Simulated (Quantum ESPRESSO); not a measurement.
**Quick settings and what they miss: CdS (P6_3mc, 12 atoms in the cell)**

Self-consistent single point.

```xyz
12
Lattice="4.1624 0.0000 0.0000 -2.0812 3.6048 0.0000 0.0000 0.0000 20.4248" Properties=species:S:1:pos:R:3 pbc="T T T"
Cd     0.0000     0.0000     0.0000
Cd     0.0000     0.0000    10.2124
Cd     2.0812     1.2016    17.0190
Cd     0.0000     2.4032     6.8066
Cd     2.0812     1.2016     3.4007
Cd     0.0000     2.4032    13.6131
S      0.0000     0.0000    17.8635
S      0.0000     0.0000     7.6511
S      2.0812     1.2016    14.4577
S      0.0000     2.4032     4.2453
S      2.0812     1.2016     0.8476
S      0.0000     2.4032    11.0600
```

Level of theory: PBE, GBRV 1.5 ultrasoft (PBE) pseudopotentials (plane waves; Quantum ESPRESSO).

Base settings: ecutwfc = 40 Ry; ecutrho = 200 Ry; occupations = smearing; smearing = fd; degauss = 0.0099958 Ry; potentials = {Cd: cd_pbe_v1.uspp.F.UPF, S: s_pbe_v1.4.uspp.F.UPF}; K_POINTS = automatic 5 5 1 0 0 0; conv_thr = 1e-10 Ry; mixing_beta = 0.5.

Tight run (finer mesh or higher cutoff; not a proven limit): ecutwfc: 40 Ry → 56 Ry; ecutrho: 200 Ry → 280 Ry; conv_thr: 1e-10 Ry → 7.3e-11 Ry; K_POINTS: automatic 5 5 1 0 0 0 → automatic 7 7 2 0 0 0. It gave top of the valence band (on the code's own zero) 5.26 eV; gap on the k-point mesh 1.07 eV; pressure 0.60 GPa; largest force (vector length) 0.052 eV/Å.

Quick runs, as changes from the base:
- A: the base itself
- B: ecutwfc: 40 Ry → 32 Ry; ecutrho: 200 Ry → 160 Ry; conv_thr: 1e-10 Ry → 7.3e-05 Ry; K_POINTS: automatic 5 5 1 0 0 0 → automatic 2 2 2 0 0 0
- C: ecutwfc: 40 Ry → 20 Ry; ecutrho: 200 Ry → 100 Ry; K_POINTS: automatic 5 5 1 0 0 0 → automatic 2 2 2 1 1 1
- D: ecutwfc: 40 Ry → 24 Ry; ecutrho: 200 Ry → 120 Ry; smearing: fd → mp; K_POINTS: automatic 5 5 1 0 0 0 → automatic 3 3 3 0 0 0
- E: K_POINTS: automatic 5 5 1 0 0 0 → automatic 4 4 4 0 0 0

Energies are extrapolated to zero smearing width, which holds to low order in the width alone (under cold and Methfessel-Paxton smearing the free energy itself is taken).

Dashes: pressure of B, not trusted under this conv_thr with d or f elements; time of B, C, D, under 30 s; gap of C, left out as unsure on this mesh or at this smearing.

Gaps are read on each run's own mesh, which may miss the band edges.

The count of work is k-points × plane waves × bands × iterations; it is no time. Core times come from one kind of shared machine and are given to one figure; runs under 30 s give none.

The starting cell was generated: these elements placed on a structure prototype, without a prior relaxation; it need not be a known phase or ordering of this composition. Its lattice was rescaled by a random factor within 2.5 % of one.

| run | energy less tight (meV/atom) | pressure less tight (GPa) | largest miss in a force vector (eV/Å) | gap on the mesh less tight (eV) | count of work / tight | core time / tight (rough) |
|---|---|---|---|---|---|---|
| A | 24.9 | 0.56 | 0.004 | -0.003 | 0.19 | 0.3 |
| B | 266.8 | – | 0.329 | -0.087 | 0.045 | – |
| C | 1020.4 | -43.86 | 0.078 | – | 0.027 | – |
| D | 173.4 | -5.70 | 0.052 | -0.014 | 0.11 | – |
| E | 30.3 | 0.62 | 0.014 | -0.007 | 0.45 | 0.5 |

Among the runs at the tight run's level, the energy misses run from 24.9 to 1020.4 meV/atom.

Left out of this page: 1 run of the series outside the window shown, repeating another row's setting, or not comparable.
